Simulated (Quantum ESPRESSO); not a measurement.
Output of a Quantum ESPRESSO run (abridged):

```
     Message from routine setup:
     using ibrav=0 with symmetry is DISCOURAGED, use correct ibrav instead
     G-vector sticks info
     --------------------
     sticks:   dense  smooth     PW     G-vecs:    dense   smooth      PW
     Sum         925     925    283                18643    18643    3119

     bravais-lattice index     =            0
     lattice parameter (alat)  =       6.1090  a.u.
     unit-cell volume          =     161.2113 (a.u.)^3
     number of atoms/cell      =            2
     number of atomic types    =            2
     number of electrons       =        16.00
     number of Kohn-Sham states=           14
     kinetic-energy cutoff     =      90.0000  Ry
     charge density cutoff     =     360.0000  Ry
     scf convergence threshold =      1.0E-10
     mixing beta               =       0.7000
     number of iterations used =            8  plain     mixing
     Exchange-correlation= PBESOL
                           (   1   4  10   8   0   0   0)

     crystal axes: (cart. coord. in units of alat)
               a(1) = (   0.000000   0.707107   0.707107 )
               a(2) = (   0.707107   0.000000   0.707107 )
               a(3) = (   0.707107   0.707107   0.000000 )

     reciprocal axes: (cart. coord. in units 2 pi/alat)
               b(1) = ( -0.707107  0.707107  0.707107 )
               b(2) = (  0.707107 -0.707107  0.707107 )
               b(3) = (  0.707107  0.707107 -0.707107 )

     ./Na.upf
     Pseudo is Norm-conserving, Zval =  9.0
     Using radial grid of 2016 points,  4 beta functions with:

     ./F.upf
     Pseudo is Norm-conserving + core correction, Zval =  7.0
     Using radial grid of  832 points,  5 beta functions with:

     atomic species   valence    mass     pseudopotential
     Na                9.00    22.98980     Na( 1.00)
     F                 7.00    18.99840     F ( 1.00)

     48 Sym. Ops., with inversion, found

   Cartesian axes

     site n.     atom                  positions (alat units)
         1        Na     tau(   1) = (   0.0000000   0.0000000   0.0000000  )
         2        F      tau(   2) = (   0.7071068   0.7071068   0.7071068  )

     number of k points=    47
                       cart. coord. in units 2pi/alat
        k(    1) = (   0.0000000   0.0000000   0.0000000), wk =   0.0020000
        k(    2) = (   0.0707107   0.0707107  -0.0707107), wk =   0.0160000
        k(    3) = (   0.1414214   0.1414214  -0.1414214), wk =   0.0160000
   [... 44 lines left out ...]

     Dense  grid:    18643 G-vectors     FFT dimensions: (  40,  40,  40)

     Initial potential from superposition of free atoms

     starting charge      15.9936, renormalised to      16.0000

     Self-consistent Calculation

     iteration #  1     ecut=    90.00 Ry     beta= 0.70
     Davidson diagonalization with overlap
     ethr =  1.00E-02,  avg # of iterations =  5.0

     total energy              =    -140.53064474 Ry
     estimated scf accuracy    <       0.18529630 Ry

     iteration #  2     ecut=    90.00 Ry     beta= 0.70
     Davidson diagonalization with overlap
     ethr =  1.16E-03,  avg # of iterations =  2.0

     total energy              =    -140.57670601 Ry
     estimated scf accuracy    <       0.15378889 Ry

     iteration #  3     ecut=    90.00 Ry     beta= 0.70
     Davidson diagonalization with overlap
     ethr =  9.61E-04,  avg # of iterations =  2.1

     total energy              =    -140.60855728 Ry
     estimated scf accuracy    <       0.00128276 Ry

   [... 4 blocks of this kind left out ...]

     iteration #  8     ecut=    90.00 Ry     beta= 0.70
     Davidson diagonalization with overlap
     ethr =  3.78E-11,  avg # of iterations =  2.0

     total energy              =    -140.60877071 Ry
     estimated scf accuracy    <          5.9E-10 Ry

     iteration #  9     ecut=    90.00 Ry     beta= 0.70
     Davidson diagonalization with overlap
     ethr =  3.66E-12,  avg # of iterations =  2.0

     End of self-consistent calculation

          k = 0.0000 0.0000 0.0000 (  2277 PWs)   bands (ev):

   -45.5092 -17.9104 -17.5573 -17.5573 -17.5573   1.1429   1.1429   1.1429
     7.5609  20.3588  20.3588  20.3588  23.0880  25.5908

          k = 0.0707 0.0707-0.0707 (  2319 PWs)   bands (ev):

   -45.5077 -18.0496 -17.5586 -17.5586 -17.4042   0.9331   1.1159   1.1159
     7.9297  19.0075  20.5238  20.5238  24.6255  25.1854

   [... 45 blocks of this kind left out ...]

     highest occupied, lowest unoccupied level (ev):     1.1429    7.5609

!    total energy              =    -140.60877071 Ry
     estimated scf accuracy    <          9.6E-12 Ry

     The total energy is the sum of the following terms:
     one-electron contribution =     -75.72482610 Ry
     hartree contribution      =      44.50535457 Ry
     xc contribution           =     -24.50657795 Ry
     ewald contribution        =     -84.88272123 Ry

     convergence has been achieved in   9 iterations

     Forces acting on atoms (cartesian axes, Ry/au):

     atom    1 type  1   force =    -0.00000000    0.00000000   -0.00000000
     atom    2 type  2   force =     0.00000000    0.00000000    0.00000000

     Total force =     0.000000     Total SCF correction =     0.000000

          total   stress  (Ry/bohr**3)                   (kbar)     P=       19.12
   0.00012996  -0.00000000   0.00000000           19.12       -0.00        0.00
  -0.00000000   0.00012996  -0.00000000           -0.00       19.12       -0.00
   0.00000000  -0.00000000   0.00012996            0.00       -0.00       19.12

   JOB DONE.
```

**Question.** Reconstruct the input of this run.

**Answer.** Other spellings and defaults could give the same log, and not every line can be read from it. The input that was run (DFT, PBEsol, plane waves, PseudoDojo standard norm-conserving (PBESOL) pseudopotentials):

```fortran
&CONTROL
    calculation = 'scf'
    prefix = 'run'
    outdir = './tmp/'
    pseudo_dir = './'
    tprnfor = .true.
    tstress = .true.
/
&SYSTEM
    ibrav = 0
    celldm(1) = 6.1090002452
    nat = 2
    ntyp = 2
    ecutwfc = 90
    occupations = 'fixed'
    nbnd = 14
/
&ELECTRONS
    conv_thr = 1e-10
    mixing_beta = 0.7
/
ATOMIC_SPECIES
Na    22.9898  Na.upf
F     18.9984  F.upf
CELL_PARAMETERS {alat}
   0.0000000000     0.7071067812     0.7071067812
   0.7071067812     0.0000000000     0.7071067812
   0.7071067812     0.7071067812     0.0000000000
ATOMIC_POSITIONS {angstrom}
Na    0.0000000000    0.0000000000    0.0000000000
F     2.2858950000    2.2858950000    2.2858950000
K_POINTS {automatic}
10 10 10  0 0 0
```

The starting cell comes from a database of computed structures (which also holds hypothetical and non-ambient phases and stackings), without a prior relaxation at this level.
